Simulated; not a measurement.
Se on the Ge site (Se_Ge) in germanium (start: the Ge site; 64-site cell, 2×2×2 shifted sampling), impurity bounded by its compound with the host (Δμ(Ge) = 0.00 eV, Δμ(Se) = -0.46 eV, bounded by orthorhombic GeSe; only phases computed here count, gases as isolated molecules at 0 K). Computed with PBE, PAW (plane waves to 420 eV). In charge state 0 (not spin-polarised) the formation energy is 1.07 eV. PBE leaves germanium almost no gap, and the gap seen here comes from the shifted mesh, which misses the zone centre; the energy of the two donor electrons, and so the formation energy, is therefore rough. The crystal has 4.19 × 10^22 Ge sites per cm³.

Question: Estimate the equilibrium concentration of the neutral defect at 1300 K in the dilute limit, leaving out vibrational entropy and degeneracy. (Germanium melts below this temperature, so this is a formal extrapolation for the crystal.)

Answer: kT = 0.1120 eV; c = N exp(−E_f / kT) = 4.19 × 10^22 × exp(−9.6) ≈ 3 × 10^18 cm^-3. An error of 0.2 eV in E_f moves this by a factor of 6.
